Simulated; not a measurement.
```
CELL_PARAMETERS angstrom
      4.07765     0.00000     0.00000
      0.00000     4.07765     0.00000
      0.00000     0.00000    33.88814
ATOMIC_POSITIONS crystal
  Mg 0.00000 0.00000 0.00268
  S  0.50000 0.00000 0.04415
  Mg 0.50000 0.50000 0.08557
  S  0.00000 0.50000 0.12682
  Mg 0.00000 0.00000 0.16817
  S  0.50000 0.00000 0.20944
  Mg 0.50000 0.50000 0.25079
  S  0.00000 0.50000 0.29205
  Mg 0.00000 0.00000 0.33341
  S  0.50000 0.00000 0.37467
  Mg 0.50000 0.50000 0.41598
  S  0.00000 0.50000 0.45712
  Zn 0.00000 0.00000 0.49470
  Se 0.50000 0.00000 0.53663
  Zn 0.50000 0.50000 0.57854
  Se 0.00000 0.50000 0.62051
  Zn 0.00000 0.00000 0.66254
  Se 0.50000 0.00000 0.70449
  Zn 0.50000 0.50000 0.74652
  Se 0.00000 0.50000 0.78848
  Zn 0.00000 0.00000 0.83051
  Se 0.50000 0.00000 0.87245
  Zn 0.50000 0.50000 0.91451
  Se 0.00000 0.50000 0.95644
```

Levels used, each named beside its values: PBE (plane waves to 420 eV, PAW); r2SCAN (plane waves to 500 eV, PAW); HSE06 (plane waves to 420 eV, PAW); HSE06 with spin-orbit coupling (plane waves to 420 eV, PAW). Geometries and values that name no level are of the first. Values not marked SOC have no spin–orbit coupling; PBE gaps are too small against experiment. Its k-point mesh 6×6×1, Fermi–Dirac width 0.01 eV. HSE06 ran on meshes of its own (4×4×1, 5×5×4); its edges and gaps are taken over the mesh and over extra points off it, mostly where PBE has its edges.

Task: This cell holds two materials in layers. Name them, and give its gap and band alignment.

Result: A (001) superlattice of 6 double layers of MgS and 6 of ZnSe (both in the zinc blende type), in-plane lattice that of Ge; the cell holds Mg6S6Zn6Se6; its two interfaces are unlike, and offsets are their mean (MgS held in this type, which need not be the stable form). Offsets are the edge of ZnSe less that of MgS.
| Quantity | Result |
|---|---|
| strain of bulk MgS held on this lattice, in plane and along the normal | +1.20 %, then -1.73 % |
| strain of bulk ZnSe held on this lattice, in plane and along the normal | +0.59 %, then -0.68 % |
| PBE gap of the superlattice over the mesh and listed points off it | 1.54 eV |
| HSE06 gap of the superlattice over the mesh and listed points off it | 2.60 eV |
| r2SCAN gap of the superlattice over the mesh and listed points off it | 2.08 eV |
| HSE06+SOC gap of the superlattice over the mesh and listed points off it | 2.47 eV |
| valence offset, ZnSe less MgS (PBE) | +1.25 eV |
| valence offset, ZnSe less MgS (HSE06 edges on the PBE line-up) | +1.35 eV |
